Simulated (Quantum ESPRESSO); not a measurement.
A user runs Quantum ESPRESSO on Co₂SnO₄ (Imma, 14 atoms in the cell) and asks whether the run is sound. The aim is a self-consistent single point with DFT, LDA (PZ), plane waves, PSlibrary ultrasoft (LDA) pseudopotentials.

Cell that was meant: a = 6.1297 Å, b = 6.1297 Å, c = 6.1297 Å, α = 60.98°, β = 89.44°, γ = 58.36°.

Part of the input:

```fortran
O     0.2652600000   -0.5166700000    0.7819300000
O    -0.2652600000    0.5166700000    0.2180700000
K_POINTS {automatic}
1 1 1  0 0 0
```

The program printed (abridged):

```
     file Co.pz-n-rrkjus_psl.1.0.0.UPF: wavefunction(s)  3D renormalized
   [... lines left out ...]
        14        O      tau(  14) = ( -0.2652600  0.5166700  0.2180700  )

     number of k points=     1  Marzari-Vanderbilt smearing, width (Ry)=  0.0037
                       cart. coord. in units 2pi/alat
        k(    1) = (   0.0000000   0.0000000   0.0000000), wk =   1.0000000

     Dense  grid:   139393 G-vectors     FFT dimensions: (  75,  80,  80)

     Smooth grid:    60239 G-vectors     FFT dimensions: (  60,  60,  60)

     Initial potential from superposition of free atoms

     starting charge     111.9969, renormalised to     112.0000
     Self-consistent Calculation

     iteration #  1     ecut=    55.00 Ry     beta= 0.30

---- Real-time Memory Report at c_bands before calling an iterative solver
           519 MiB given to the printing process from OS
           162 MiB allocation reported by mallinfo(arena+hblkhd)
------------------

     total energy              =    -886.31273546 Ry
     estimated scf accuracy    <       3.51368953 Ry

     total magnetization       =    12.00 Bohr mag/cell
     absolute magnetization    =    12.02 Bohr mag/cell

     iteration #  2     ecut=    55.00 Ry     beta= 0.30

   [... lines left out ...]
     atom   5 (R=0.141)  charge=  9.6909  magn= -0.0113
     atom   6 (R=0.141)  charge=  9.6909  magn= -0.0113
     atom   7 (R=0.138)  charge=  5.4830  magn=  0.2032
     atom   8 (R=0.138)  charge=  5.4830  magn=  0.2032
     atom   9 (R=0.138)  charge=  5.4831  magn=  0.2032
     atom  10 (R=0.138)  charge=  5.4831  magn=  0.2032
     atom  11 (R=0.138)  charge=  5.4580  magn=  0.2682
     atom  12 (R=0.138)  charge=  5.4580  magn=  0.2682
     atom  13 (R=0.138)  charge=  5.4583  magn=  0.2682
     atom  14 (R=0.138)  charge=  5.4583  magn=  0.2682
     End of self-consistent calculation

     the Fermi energy is     9.7622 ev

!    total energy              =    -887.22580801 Ry
     estimated scf accuracy    <          6.3E-11 Ry
     smearing contrib. (-TS)   =       0.00156118 Ry
     internal energy E=F+TS    =    -887.22736919 Ry

     total magnetization       =    11.64 Bohr mag/cell
     absolute magnetization    =    11.95 Bohr mag/cell

     convergence has been achieved in  89 iterations

     Forces acting on atoms (cartesian axes, Ry/au):

     atom    1 type  1   force =    -0.00000000    0.00000000    0.01577385
     atom    2 type  1   force =    -0.00000000    0.00000000   -0.01577385
     atom    3 type  1   force =     0.00000000    0.00000000   -0.00000000
   [... lines left out ...]

     Total force =     0.063559     Total SCF correction =     0.000009

          total   stress  (Ry/bohr**3)                   (kbar)     P=      -57.49
  -0.00059524  -0.00000000  -0.00000000          -87.56       -0.00       -0.00
  -0.00000000  -0.00031198  -0.00000000           -0.00      -45.89       -0.00
  -0.00000000   0.00000000  -0.00026522           -0.00        0.00      -39.02

   JOB DONE.
```

Q: Is this run sound? If not, what is wrong?

A: The run is not sound. The fault is a single k-point for a small cell that is metallic at this level (ferromagnetic, LDA without a Hubbard U; real Co₂SnO₄ is an insulator, and plain LDA tends to close the gaps of such cobalt oxides). One k-point cannot sample the Fermi surface of a small cell. To fix it, use a converged k-point mesh. The run converged in 89 iterations without an error; against the sound input the free energy rises by 320 meV/atom, the pressure goes from -8.30 to -5.75 GPa, the largest force goes from 0.569 to 0.631 eV/Å and the size of the net moment hardly changes (0.86 to 0.83 μB/atom).

An input that runs soundly differs in these lines (not the only fix; some lines may just follow from the change or write a value another way):
```diff
-1 1 1  0 0 0
+4 4 4  0 0 0
```

With that input, the run converged in 27 iterations: free energy E − TS -12075.8025 eV; Fermi level (on the code's own zero) 9.83 eV; pressure -8.30 GPa; largest force (vector length) 0.569 eV/Å; size of the cell's spin moment 12.03 μB (DFT, LDA (PZ), plane waves, PSlibrary ultrasoft (LDA) pseudopotentials).

On the sound input: the starting cell comes from a database of computed structures (which also holds hypothetical and non-ambient phases and stackings), without a prior relaxation at this level. The magnetic order is ferromagnetic, as reached from the typed start with equal moments on all Co atoms; antiparallel orders were not tried, though real Co₂SnO₄ is ferrimagnetic. With a pressure of about -8 GPa the cell is away from its equilibrium volume at this level.
